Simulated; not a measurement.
NbN, response to strain and stress

Base system: NbN in the rock salt structure (space group Fm-3m, No. 225; a = 4.4221 Å; relaxed with 0.1 eV smearing). Axes: x, y, z lie along the cube axes.

Atoms relax in every strained cell; under biaxial strain the out-of-plane vector relaxes, under stress the whole cell.

The values are results of Kohn–Sham DFT with the PBE functional, run with PAW and 420 eV plane waves, without spin-orbit coupling, not measurements.

Notes on the quantities. energy relative to the base: free energy F.

```tsv
variant	space group	energy relative to the base	shortest interatomic distance
base	Fm-3m (No. 225)	0 meV/atom	2.211 Å
isotropic strain −3.01 %	Fm-3m (No. 225)	+94 meV/atom	2.144 Å
isotropic strain −2.43 %	Fm-3m (No. 225)	+60 meV/atom	2.157 Å
isotropic strain −1.90 %	Fm-3m (No. 225)	+36 meV/atom	2.169 Å
uniaxial strain ε_xx = −2.21 %	I4/mmm (No. 139)	+12 meV/atom	2.162 Å
uniaxial strain ε_yy = −3.38 %	I4/mmm (No. 139)	+29 meV/atom	2.136 Å
uniaxial strain ε_yy = +1.13 %	I4/mmm (No. 139)	+2.6 meV/atom	2.211 Å
uniaxial strain ε_zz = −0.47 %	I4/mmm (No. 139)	+0.5 meV/atom	2.201 Å
uniaxial strain ε_zz = +3.30 %	I4/mmm (No. 139)	+20 meV/atom	2.211 Å
2 GPa uniaxial tension along x	I4/mmm (No. 139)	+0.2 meV/atom	2.210 Å
```

Only the symmetry that the load breaks is released, and stability is untested.
